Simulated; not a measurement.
Structure of amorphous Ti22O40 (periodic cell):

```
Ti11O20
1.0
    9.08425     0.00000     0.00000
    0.00000     9.08425     0.00000
    0.00000     0.00000     9.08425
Ti O
22 40
Cartesian
  3.56832   4.76380   4.01664
  8.63422   5.96567   6.62432
  5.44626   2.59604   2.04469
  6.43253   8.39600   5.74085
  2.20790   1.93883   6.69857
  8.12809   8.82477   8.85664
  2.12548   3.82498   1.29526
  7.38825   7.56730   2.10129
  0.37623   8.55217   5.31110
  3.00234   4.57943   7.73968
  6.73614   3.17393   8.19436
  6.38666   5.68819   4.40718
  8.16689   2.57293   5.10966
  0.11799   5.19445   3.51837
  1.13654   8.62260   2.11635
  2.86734   1.43325   3.25383
  7.74275   5.16932   0.75832
  1.85745   7.76398   7.84325
  8.67957   2.15105   1.83072
  4.64722   3.04147   6.03875
  4.69019   8.23904   3.21791
  4.80011   0.27318   8.40319
  5.62992   8.02263   1.63044
  7.89433   0.55668   5.18584
  6.24871   4.02871   0.83880
  2.10885   3.07830   8.34715
  0.10263   3.12848   3.60793
  0.32102   7.00586   2.44923
  4.79281   8.63545   5.21965
  8.81854   7.90004   7.11974
  0.39043   6.68438   4.95556
  1.87087   9.07449   6.47815
  0.16901   4.17535   1.28917
  4.88260   4.02016   7.62235
  8.28512   0.19751   1.82885
  7.97265   1.94249   9.05638
  6.44965   8.96058   7.69601
  2.99230   8.49301   2.45267
  1.24571   0.37237   3.93959
  0.45112   2.44817   6.23594
  7.74182   7.01592   0.21242
  1.96677   4.96546   3.04702
  3.22086   4.74475   5.80256
  8.01573   4.65126   5.13860
  6.56438   2.56194   6.35008
  4.75353   1.10631   3.10043
  7.85324   4.64428   7.89152
  3.58685   7.94315   8.33622
  1.02180   8.61319   0.16019
  7.06213   2.34066   2.82361
  5.20157   1.65224   0.47988
  4.10698   1.39887   7.15144
  3.64454   3.27892   2.47186
  6.76116   7.70548   3.94089
  1.57740   1.79697   1.79604
  5.35297   3.98952   4.39003
  4.52802   6.30298   3.74305
  1.42437   5.94809   7.48692
  6.68740   6.53344   6.14414
  3.02662   5.11296   0.47173
  7.34494   5.54508   2.71433
  2.99438   2.29769   4.97553
```

The numbers are results of PBE, scalar-relativistic without spin-orbit coupling (plane waves to 420 eV, PAW), not measurements. Neutral PBE cell, relaxed at the zone centre alone; sampling for its pressure and energy: a 2×2×2 Γ-centred mesh; Fermi-Dirac width 0.01 eV; collinear spin, started from moments on atoms. The usual formal charges leave 8 electrons over, so the level spacing at the Fermi energy parts defect or band states and needn't be the band gap. In the spin-polarised cell the level spacing at the Fermi energy can part levels of unlike spin.

The cell was made by melting and quenching with the CHGNet potential and then relaxed with DFT. O atoms were pushed apart under 1.9 Å during the dynamics, to hinder bonds among them. The hot cell started wider than the set density and was brought back towards it in steps. It is the lowest in DFT energy of 2 quenches. It is a model cell: composition and starting density were chosen by hand, and all elements were melted together. No dispersion term was used. Its density started from a set value of 3.69 and ended at 3.75 g/cm³. The quench (nominally 300 K/ps over its main leg) was far faster than any real one, so the model tends to hold more defects than a real film. A cell of this size samples the disorder only roughly. The volume was free in the relaxation, at fixed shape.

Q: Give the pressure, the energy against reference phases and the spacing of the highest filled and lowest empty levels.

A: 
* **Pressure on a 2×2×2 Γ-centred mesh**: 0.12 GPa
* **Largest force and stress component on that mesh (the relaxation ran on the zone centre alone)**: 0.27 eV/Å and 1.6 GPa
* **Energy relative to anatase TiO2 + Ti2O3 (R-3c) (lowest mix at this level among the phases computed, not always the ambient ones)**: 0.128 eV/atom
* **Level spacing at the Fermi energy on a 2×2×2 Γ-centred mesh (PBE)**: within the smearing (under twice its width)
* **Net moment**: 2.00 μB (unpaired spins of both signs, a broken-symmetry state)

Q: At PBE and the zone centre, how localised are the states just below and above the Fermi level (participation number: the atoms over which a state spreads)?

A: The highest filled state is spread over 9.9 atoms' worth, largest on Ti2, with weights by element (charge in smoothed Voronoi cells) Ti 0.80, O 0.20. The lowest empty state is spread over 12.3 atoms' worth, largest on Ti7, with weights by element (charge in smoothed Voronoi cells) Ti 0.82, O 0.18.

The spare electrons fill defect levels or the bottom of the conduction band, and on the 2×2×2 mesh the levels at the Fermi energy are partly filled. At the zone centre alone, a spacing of 0.22 eV parts filled from empty levels.

Cut-offs for bonds: Ti-Ti 3.12 Å, Ti-O 2.38 Å, O-O 1.58 Å. Two cations that share two anions don't count as bonded, nor two that share one unless they lie closer than Ti-Ti 3.04 Å.

A PBE run started with 1 μB on atoms that lack a bond or may hold spare charge kept moments and lay lower, so the cell was relaxed again with them.
